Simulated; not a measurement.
A stack in vacuum: Ti-slab (√3×√3) on hBN (2×2), twisted by 150.0° (the planes next to the gap being B/N below and Ti above; layers strained to one cell); the local minimum reached from a spacing of 3.1 Å, and another start can end elsewhere.

Calculation: PBE+D3(BJ) (plane waves to 420 eV, PAW). Scalar-relativistic, without spin–orbit coupling; the runs are not spin-polarised. Its k-point mesh 9×9×1, Fermi–Dirac width 0.05 eV. A dipole correction is on.

Predict its spacing, binding and band alignment.


```
Item                                                                                                                                                                       Value
----------------------------------------------------------------------------------  --------------------------------------------------------------------------------------------
height from highest B to lowest Ti                                                                                                                                        1.85 Å
step of the vacuum level across the stack (top less bottom)                                                                                                             +1.26 eV
in-plane strain of Ti-slab against the same thin slab relaxed alone                                                                                                       +0.6 %
interaction energy of the frozen layers                                                                                                                            -115.1 meV/Å²
end of the close start of the same cell                                                                                       spacing 1.85 Å, energy 0.0 meV/Å² against this one
interaction energy without the D3 term at this geometry                                                                                                             -60.0 meV/Å²
work functions of the lower and upper faces                                                                                                                     3.22 and 4.48 eV
estimate of the barrier from a rigid shift of the sheet's edges                     withheld, since binding this strong or this close can mix the sheet's bands with the metal's
work function of the Ti slab alone, hBN side                                                                                                                             4.37 eV
electron barrier by the Schottky–Mott rule, from the layers frozen as in the stack                                                                                       2.59 eV
```
